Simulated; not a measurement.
```yaml
crystal:
  lattice:
    - [3.86904, 0.00000, 0.00000]
    - [0.00000, 5.46735, 0.00000]
    - [0.00000, 0.00000, 15.58628]
  atoms:
    - { symbol: Si, position: [0.00000, 0.97669, 0.99920] }
    - { symbol: Si, position: [0.50000, 0.22466, 0.00160] }
    - { symbol: Si, position: [0.50000, 0.47669, 0.12465] }
    - { symbol: Si, position: [0.00000, 0.72466, 0.12224] }
    - { symbol: Ga, position: [0.00000, 0.99719, 0.24539] }
    - { symbol: P, position: [0.50000, 0.25482, 0.24909] }
    - { symbol: Ga, position: [0.50000, 0.51198, 0.37357] }
    - { symbol: P, position: [0.00000, 0.76291, 0.37444] }
    - { symbol: Ga, position: [0.00000, 0.01025, 0.49983] }
    - { symbol: P, position: [0.50000, 0.26150, 0.49861] }
    - { symbol: Ga, position: [0.50000, 0.51025, 0.62401] }
    - { symbol: P, position: [0.00000, 0.76150, 0.62523] }
    - { symbol: Ga, position: [0.00000, 0.01198, 0.75027] }
    - { symbol: P, position: [0.50000, 0.26291, 0.74941] }
    - { symbol: Ga, position: [0.50000, 0.49719, 0.87846] }
    - { symbol: P, position: [0.00000, 0.75482, 0.87476] }
```

Method: PBE (plane waves to 420 eV, PAW). Scalar-relativistic, without spin–orbit coupling; PBE gaps are too small against experiment. Its k-point mesh 6×5×2, Fermi–Dirac width 0.01 eV.

Task: This cell holds two materials in layers. Name them, and give its gap.

Result: A (110) superlattice of 2 layers of Si and 6 of GaP (Si in the diamond type, GaP in the zinc blende type), in-plane lattice that of Si; the cell holds Si4Ga6P6.
| Item | Value |
|---|---|
| strain of bulk GaP held on this lattice, in plane and along the normal | -0.63 and -0.70 %, then +0.36 % |
| PBE gap of the superlattice over the mesh and listed points off it | 1.13 eV |
